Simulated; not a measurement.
InP (F-43m), PBEsol with spin-orbit coupling, rigid bands: Condition of this run: hydrostatic pressure 2 GPa (the target of the relaxation). band gap 0.69 eV, N_c = 4.03e17 cm⁻³ and N_v = 2.22e19 cm⁻³ at 300 K, conductivity masses of 0.0674 mₑ (electrons) and 0.539 mₑ (holes). Take k_BT = 0.02585 eV.

A film of it is 5 nm thick. Estimate the confinement energies in an infinite well.

ħ²π²/(2m t²) = 0.376 eV·nm²/(m/mₑ × t²) gives 223 meV for electrons and 27.9 meV for holes, so the gap would widen to about 0.94 eV. Finite barriers and nonparabolic bands lower this, and with several valleys or bands the heaviest mass along the normal sets the lowest level, not this average.

Find the intrinsic carrier density and the intrinsic Fermi level.

n_i = √(N_c N_v) exp(−E_g/2k_BT) = 2.99e18 × exp(−13.35) = 4.8e12 cm⁻³. The level lies (k_BT/2) ln(N_v/N_c) = 52 meV from mid-gap (positive towards the conduction band). Each 0.1 eV added to the gap lowers n_i by a factor of 6.9.

What thermal injection velocity √(2k_BT/πm) limits a ballistic channel?

2.07e7 cm/s for electrons and 7.33e6 cm/s for holes, a ratio of √(m_h/m_e) = 2.83, for dilute carriers.

Rigid, parabolic bands with the computed gap; masses take one relaxation time for all states.
